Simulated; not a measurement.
Consider this model of liquid or glassy (it is in mid-quench) Hf$_{17}$O$_{36}$La. The frame is taken from the quench, at a set temperature of 2392 K (mean kinetic temperature of the ramp that ends there 2495 K), run with the CHGNet potential and a short-range wall. O atoms were pushed apart under 1.9 Å during the dynamics, to hinder bonds among them. The volume is set by the preparation, not predicted. It is a model cell: composition and starting density were chosen by hand, and all elements were melted together. Formal charges leave 1 hole over. Levels lie close to the Fermi energy in this frame, and no moments were tried. The stretch lasted under a few ps.

```
CELL_PARAMETERS angstrom
      8.91488     0.00000     0.00000
      0.00000     8.91488     0.00000
      0.00000     0.00000     8.91488
ATOMIC_POSITIONS crystal
  Hf 0.58306 0.50926 0.58741
  Hf 0.76962 0.21679 0.59632
  Hf 0.43934 0.13125 0.73982
  Hf 0.08769 0.02149 0.38954
  Hf 0.22831 0.25504 0.02756
  Hf 0.80200 0.15438 0.94675
  Hf 0.38915 0.85163 0.48458
  Hf 0.35140 0.82446 0.04552
  Hf 0.94627 0.37208 0.23088
  Hf 0.06231 0.98823 0.81750
  Hf 0.92463 0.73294 0.51940
  Hf 0.69569 0.81207 0.78968
  Hf 0.71703 0.86598 0.14114
  Hf 0.59947 0.48795 0.98730
  Hf 0.31306 0.52185 0.29109
  Hf 0.51470 0.19896 0.31525
  Hf 0.15790 0.35110 0.61523
  O  0.10145 0.41463 0.09706
  O  0.20043 0.39910 0.82485
  O  0.25886 0.80037 0.28509
  O  0.29007 0.04678 0.92083
  O  0.94877 0.50201 0.61601
  O  0.54691 0.44503 0.18724
  O  0.88439 0.94492 0.01910
  O  0.18062 0.85807 0.56565
  O  0.76988 0.66101 0.03329
  O  0.54298 0.16994 0.54963
  O  0.08667 0.13489 0.20455
  O  0.96913 0.56812 0.30830
  O  0.72118 0.34358 0.77438
  O  0.37900 0.31494 0.67126
  O  0.82193 0.98469 0.62710
  O  0.15955 0.77067 0.91216
  O  0.59712 0.61938 0.78159
  O  0.98828 0.21969 0.48263
  O  0.50972 0.83491 0.66575
  O  0.16872 0.12405 0.67439
  O  0.43125 0.64604 0.45209
  O  0.21863 0.42142 0.45317
  O  0.58507 0.96346 0.32746
  O  0.77837 0.36202 0.06504
  O  0.72743 0.66053 0.53621
  O  0.32936 0.06114 0.38710
  O  0.46129 0.28896 0.96256
  O  0.38215 0.60297 0.08284
  O  0.32382 0.28125 0.24565
  O  0.65072 0.07327 0.81715
  O  0.00828 0.19135 0.91533
  O  0.68938 0.34609 0.43514
  O  0.87206 0.88025 0.34204
  O  0.55528 0.86299 0.97812
  O  0.66702 0.08942 0.15409
  O  0.94591 0.78816 0.73923
  La 0.99799 0.57389 0.88545
```

Computed with PBE, scalar-relativistic without spin-orbit coupling (plane waves to 420 eV, PAW). Sampling: the zone centre alone; Fermi-Dirac width 0.1 eV; no spin polarisation, though the count of electrons is odd. One k-point is coarse where levels lie close to the Fermi energy, as here: forces can move by some tenths of an eV/Å on a denser mesh.

Problem. What static pressure (without the ions' kinetic part) does the frame have on this sampling and cutoff?

Solution. 4.20 GPa

Problem. Give the forces on the atoms.

Solution. 
```
atom     Fx     Fy     Fz
----  -----  -----  -----
Hf1   -0.03   0.05  -0.73
Hf2    1.35  -2.34  -0.06
Hf3   -0.80  -1.78   3.74
Hf4    0.69   0.75   0.19
Hf5    2.96  -1.18  -1.28
Hf6   -4.31   2.21   4.76
Hf7   -0.89   3.68  -2.01
Hf8   -4.76  -1.42   1.42
Hf9   -2.44  -0.62   3.43
Hf10   2.66  -3.21  -0.96
Hf11   2.05  -1.34  -2.16
Hf12   0.59   3.47  -1.19
Hf13   2.07   0.17   4.70
Hf14  -0.87  -1.77   0.47
Hf15   1.85   2.06  -3.29
Hf16   1.69  -2.16  -0.39
Hf17  -7.34  -5.65   9.53
O18    0.65   2.78  -0.11
O19   -1.12   1.46   3.07
O20    0.41  -0.57  -2.75
O21   -0.81  -1.24   0.76
O22    2.28   0.20   1.22
O23   -0.70  -0.84   4.70
O24   -0.21   0.65  -2.50
O25   -1.80  -0.33  -0.48
O26   -0.85   0.44  -1.24
O27    1.78  -1.74  -1.22
O28   -0.79   0.57  -0.88
O29   -0.08  -0.02   0.71
O30   -0.02   0.62  -0.60
O31    1.14   4.58  -1.60
O32    0.84   0.89   0.17
O33    1.90   1.96   1.14
O34   -1.04  -3.07   1.27
O35   -1.16  -0.11  -1.12
O36   -0.32   2.71   0.87
O37    0.48  -1.05  -0.38
O38    1.50  -5.82  -0.12
O39    3.56   4.86  -9.16
O40   -1.75  -2.33   0.75
O41    2.43  -0.80   0.13
O42   -1.94   0.34  -0.04
O43   -1.09  -0.31   0.93
O44   -0.64  -0.23  -1.14
O45   -0.33   2.32  -2.36
O46   -0.26   2.13  -1.85
O47   -1.03  -1.20  -1.22
O48    1.80  -0.27  -1.12
O49   -0.15   1.62  -0.78
O50    2.31  -0.24   0.21
O51    0.22  -0.61  -0.15
O52    1.23   2.93  -2.38
O53   -1.53  -0.69   1.30
La54   0.63  -0.56  -0.19
```
(forces in eV/Å)
